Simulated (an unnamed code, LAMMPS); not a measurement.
**Ge well of 20 atomic layers along [001] in random Si0.2Ge0.8, interfaces one step of a layer**

Cell 17.11 × 17.11 × 63.27 Å, Si82Ge710, 792 atoms. Prepared with Tersoff's 1989 multicomponent potential (SiCGe.tersoff) in LAMMPS: minimisation of the positions in this fixed cell, which is stretched for the potential (pressure -3.2 GPa). 

That structure was relaxed on in the same cell, for a few steps and not to the full minimum (forces of about 0.01 to 0.03 eV/Å remain on many atoms), with PBE, support functions at accuracy medium on the grid of 370 eV run with the unnamed code. Basis: localised support functions (accuracy medium) on a full density matrix. k-points: zone centre alone; occupations: Fermi-Dirac, 0.010 eV; spin polarisation not allowed. Scalar-relativistic, no spin-orbit coupling.

What does DFT change in the classical structure?

The energy falls by 0.3 meV an atom over 2 steps; atoms move by 0.023 Å root mean square, 0.05 Å at most.
| quantity | classical minimum | after DFT steps |
|---|---|---|
| 4-fold atoms (%) | 100.0 | 100.0 |
| spread of bond angles (°) | 0.7 | 0.9 |
